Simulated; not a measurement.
TiO2: pressure series

Start from TiO2 in the rutile structure (space group P4_2/mnm, No. 136).

```xyz
6
Lattice="4.5912 0.0000 0.0000 0.0000 4.5912 0.0000 0.0000 0.0000 2.9391" Properties=species:S:1:pos:R:3 pbc="T T T"
Ti     0.0000     0.0000     0.0000
Ti     2.2956     2.2956     1.4695
O      1.3977     1.3977     0.0000
O      3.6933     0.8979     1.4695
O      0.8979     3.6933     1.4695
O      3.1934     3.1934     0.0000
```

Cell and atoms are relaxed at each pressure.

Method: plane-wave PAW DFT at the PBEsol level (unnamed code 420 eV), no SOC.

```tsv
pressure (GPa)	volume per atom (Å³/atom)
-2	10.421
-1	10.372
0	10.325
0.3	10.312
0.7	10.294
1.5	10.257
3	?
7.5	10.010
10	9.917
```

Task: Fit the third-order Birch–Murnaghan form P(V) = (3B₀/2)[(V₀/V)^(7/3) − (V₀/V)^(5/3)]·[1 + (3/4)(B₀′ − 4)((V₀/V)^(2/3) − 1)] (squares taken in P) to the rows shown and predict the withheld row.

Result: Least squares on the printed values gives V₀ = 10.325 Å³/atom, B₀ = 223 GPa, B₀′ = 5.2; this predicts 10.192 Å³/atom, and the run gives 10.192 Å³/atom, in agreement.

Load acts through the strain it causes; cell and atoms are relaxed under it. No phonon test of stability was made. No other phases were tried under pressure. All final runs are without spin polarisation.
